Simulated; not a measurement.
The reference is ZrSe2 in the CdI2 type structure (space group P-3m1, No. 164; a = 3.660 Å, c = 5.841 Å; layered, stacked along the Cartesian z axis; relaxed with 0.1 eV smearing). Axes: x lies along a and z along c of the hexagonal cell.

Level of theory: PBEsol-D3(BJ)/PAW, no spin-orbit coupling, earlier PAW set.

Strains are applied to the cell and any free atomic positions relax; under biaxial strain the out-of-plane vector relaxes too.

One change was made to it. Results:

The volume per atom increases by 1.525 Å³, from 22.59 Å³ to 24.11 Å³; the pressure (mean of the normal stresses, compression positive) goes from zero to -3.3 GPa.

Q: What was done to the base?
A) biaxial strain +4.26 %, plane normal [001], relaxed out of plane
B) uniaxial strain ε_zz = −1.48 %
C) uniaxial strain ε_yy = +1.61 %
D) uniaxial strain ε_zz = −4.79 %

A: A, biaxial strain +4.26 %, plane normal [001], relaxed out of plane. For comparison, the pressure in the other runs: uniaxial strain ε_zz = −4.79 % gives 2.7 GPa; uniaxial strain ε_yy = +1.61 % gives -0.8 GPa; uniaxial strain ε_zz = −1.48 % gives 0.6 GPa.

Whether these cells are dynamically stable was not tested. The final runs are not spin-polarised.
